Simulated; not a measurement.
BAs under load (space group Imm2), r2SCAN with spin-orbit coupling, rigid bands. Condition of this run: uniaxial stress along [110] of -16 GPa (compression positive) (the target of the relaxation). Band gap 0.43 eV, N_c = 1.94e19 cm⁻³ and N_v = 2.74e18 cm⁻³ at 300 K, conductivity masses along y (a = (0.08, 2.46, 2.34) Å; b = (2.46, 0.08, 2.34) Å; c = (2.54, 2.54, 0.00) Å) of 0.249 mₑ (electrons) and 0.244 mₑ (holes). Take k_BT = 0.02585 eV.

Q: Find the intrinsic carrier density and the intrinsic Fermi level.

A: n_i = √(N_c N_v) exp(−E_g/2k_BT) = 7.29e18 × exp(−8.32) = 1.8e15 cm⁻³. The level lies (k_BT/2) ln(N_v/N_c) = -25 meV from mid-gap (positive towards the conduction band). Each 0.1 eV added to the gap lowers n_i by a factor of 6.9.

Q: What thermal injection velocity √(2k_BT/πm) limits a ballistic channel along the direction named?

A: 1.08e7 cm/s for electrons and 1.09e7 cm/s for holes, a ratio of √(m_h/m_e) = 0.990, for dilute carriers.

Q: What built-in voltage has an abrupt junction with N_A = 1e16 and N_D = 1e17 cm⁻³, all dopants ionised?

A: V_bi = E_g/e − (k_BT/e) ln(N_c N_v/(N_A N_D)) = 0.43 − 0.02585 × 10.88 = 0.15 V, for the computed gap.

Rigid bands with the computed gap; masses take one relaxation time for all states. Geometry: cell and atoms relaxed with PBEsol.
